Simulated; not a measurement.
Response to strain in Li2S

Base system: Li$_{2}$S in the anti-fluorite structure (space group Fm-3m, No. 225; a = 5.706 Å). Axes: x, y, z lie along the cube axes.

Strains are applied to the cell and any free atomic positions relax.

Method: PBE (PAW; 420 eV plane waves; no spin-orbit coupling).

Notes on the quantities. energy relative to the base: free energy F.

```csv
uniaxial strain ε_zz (%),energy relative to the base (meV/atom)
0,0.0
0.5,0.1
1,0.4
1.5,?
2,1.6
2.5,2.5
3,3.6
```

Problem. Fit ΔE = Aε² + Bε³ (ε in %) to the rows shown and predict the withheld row.

Solution. Least squares on the printed values gives A = 0.400 and B = -1.5e-18 meV/atom; this predicts 0.9 meV/atom, and the run gives 0.9 meV/atom, in agreement.

Stability against distortions was not tested.
